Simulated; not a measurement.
## PbI2, pressure series

The parent structure is PbI₂ in the CdI2 type structure (space group P-3m1, No. 164).

```
PbI2
1.0
    4.55848     0.00000     0.00000
   -2.27924     3.94776     0.00000
    0.00000     0.00000     6.97521
Pb I
1 2
Direct
  0.00000   0.00000   0.00000
  0.33333   0.66667   0.27087
  0.66667   0.33333   0.72913
```

Cell and atoms are relaxed at each pressure.

Level of theory: PBE-D3(BJ), PAW, 420 eV (spin-orbit coupling left out).

```csv
change,volume per atom,band gap,c/a ratio
base,41.84 Å³,2.18 eV,1.530
pressure 1.8 GPa,38.11 Å³,2.00 eV,1.527
pressure 4.2 GPa,35.25 Å³,1.87 eV,1.558
pressure 9 GPa,31.65 Å³,0.80 eV,1.639
pressure 18 GPa,27.51 Å³,zero,1.795
pressure 30 GPa,24.11 Å³,zero,1.942
pressure 45 GPa,21.15 Å³,zero,2.233
pressure 60 GPa,19.57 Å³,zero,2.501
```

A case with no gap was solved on a k-mesh chosen for an insulator, which is coarse for it. From pressure 18 GPa on, the axis ratios lie over 15 % from the base's, so the cell there is far from its starting form. Spin-orbit coupling, missing from the scalar runs, can matter with I and Pb. Load acts through the strain it causes; cell and atoms are relaxed under it. No phonon test of stability was made. No other phases were tried under pressure. All final runs are without spin polarisation. A zero or small gap of PbI2 under pressure 18 GPa can be the functional's error rather than a property of the material.
